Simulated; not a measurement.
**The (111)A surface of zinc-blende GaAs, Ga-terminated, CH3 on every top atom (bottom of the slab: 3 H on 4 bottom sites)**

These are PBE (plane waves to 420 eV, PAW) values and carry that method's errors.

Model: 51-atom slab, 14.7 Å thick at the start with caps and adatoms, 3x3x1 mesh, Fermi-Dirac 0.025 eV, dipole correction, 8 atoms held, the rest relaxed; start symmetry kept, larger cells not searched; spin-polarised, no spin-orbit, no U. The slab shows no gap on its mesh. The starting moment vanished. It is one candidate, not shown to be the stable structure of the face.

```
Quantity                                                        Value
-----------------------------  --------------------------------------
work function of the top face                                 5.11 eV
energy released by relaxation                                 0.65 eV
cost                           about 90 core-minutes (a rough figure)
```
